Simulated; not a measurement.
**Response to strain in SiO2**

Start from SiO$_{2}$ in the rutile structure (space group P4_2/mnm, No. 136).

```xyz
6
Lattice="4.1945 0.0000 0.0000 0.0000 4.1945 0.0000 0.0000 0.0000 2.6785" Properties=species:S:1:pos:R:3 pbc="T T T"
Si     0.0000     0.0000     0.0000
Si     2.0973     2.0973     1.3392
O      1.2838     1.2838     0.0000
O      3.3810     0.8135     1.3392
O      0.8135     3.3810     1.3392
O      2.9107     2.9107     0.0000
```

Cartesian axes are those of the cell as printed.

Strains are applied to the cell along x with the other two cell lengths held fixed, and any free atomic positions relax.

The values are results of PBEsol (plane waves to 420 eV, PAW, no SOC), not measurements.

Notes on the quantities. energy relative to the base: free energy F.

| change | volume per atom | energy relative to the base | electron mass | band gap |
|---|---|---|---|---|
| base | 7.85 Å³ | 0 meV/atom | 0.37 mₑ along c, 0.47 mₑ across (at Γ) | 5.35 eV |
| uniaxial strain ε_xx = +0.60 % | 7.90 Å³ | +0.4 meV/atom | … | 5.27 eV |
| uniaxial strain ε_xx = +1.20 % | 7.95 Å³ | +1.4 meV/atom | 0.45 mₑ along x, 0.47 mₑ along y, 0.37 mₑ along z (at Γ) | 5.20 eV |
| uniaxial strain ε_xx = +1.80 % | 8.00 Å³ | … | 0.44 mₑ along x, 0.47 mₑ along y, 0.37 mₑ along z (at Γ) | 5.12 eV |
| uniaxial strain ε_xx = +2.40 % | 8.04 Å³ | +5.6 meV/atom | 0.43 mₑ along x, 0.47 mₑ along y, 0.37 mₑ along z (at Γ) | 5.05 eV |
| uniaxial strain ε_xx = +3.00 % | 8.09 Å³ | … | … | 4.98 eV |

### Question
What belongs in the blanks?

### Answer

- uniaxial strain ε_xx = +0.60 %, electron mass: 0.37 mₑ along z, about 0.47 mₑ across, slightly lighter along x than along y (at Γ)
- uniaxial strain ε_xx = +1.80 %, energy relative to the base: +3.2 meV/atom
- uniaxial strain ε_xx = +3.00 %, energy relative to the base: +8.7 meV/atom
- uniaxial strain ε_xx = +3.00 %, electron mass: 0.42 mₑ along x, 0.47 mₑ along y, 0.37 mₑ along z (at Γ)

Masses are band curvatures over ±0.01 Å⁻¹ around the edge. Stability against distortions was not tested.

The program is a first-principles code.
